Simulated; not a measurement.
## Competing hops of interstitial H in K2GeF6 (P-3m1), charge state +1

Defect: interstitial H in K2GeF6 (P-3m1), charge state +1. All values below come from PBE, PAW (plane waves to 420 eV).

72-site cell at the relaxed PBE lattice, the Γ point alone, smearing 0.01 eV, spin-restricted, no finite-size correction. No zero-point or tunnelling terms. The charge state is imposed; whether it is stable for some Fermi level was not computed. Sites that were not tried may lie lower.

Barriers: single points on a 2×2×2 k-point mesh shifted by half a step along c at the bands' geometries.

| Route | Start site over the lowest site run (eV) | Hop (Å) | Forward barrier (eV) | Backward barrier (eV) | Neighbours at the start | Neighbours at the saddle | Saddle order | Forward, on the band's own sampling (eV) |
|---|---|---|---|---|---|---|---|---|
| a concerted move, in which H travels most | 0.00 | 1.05 | 0.23 | 0.23 | 2 F at 1.15 Å | F at 0.98, 2 F at 1.79 Å | not checked, on a symmetry element | 0.23 |
| a concerted move, in which H travels most | 0.26 | 1.59 | 0.19 | 0.19 | F at 1.02, F at 1.36 Å | F at 0.96, 2 F at 1.92 Å | not checked, on a symmetry element | 0.19 |
| a concerted move, in which H travels most | 0.26 | 2.53 | 0.66 | 0.66 | F at 1.02, F at 1.36 Å | F at 1.15, F at 1.18; Ge at 2.09 Å | not checked | 0.66 |

Paths come from nudged elastic bands with a climbing image. Of the routes that converged and passed our checks, the lowest saddle point lies 0.23 eV above the lowest of the sites run (a concerted move, in which H travels most); other sites, such as split forms, and other routes may lie lower. These are single hops between nearby sites. Whether they join into a path through the crystal was not worked out, so 0.23 eV need not be the barrier to long-range diffusion. A band can be held on a symmetry element, so unchecked saddle points there may be too high. A further band (a concerted move, in which H travels most, 2.41 Å) gave 0.72 eV forward on its own sampling, 0.72 eV above the lowest site run, but its whole barrier lies in one image, so it is not taken as a result.

The whole set of runs took about 3 core-hours (a rough figure).
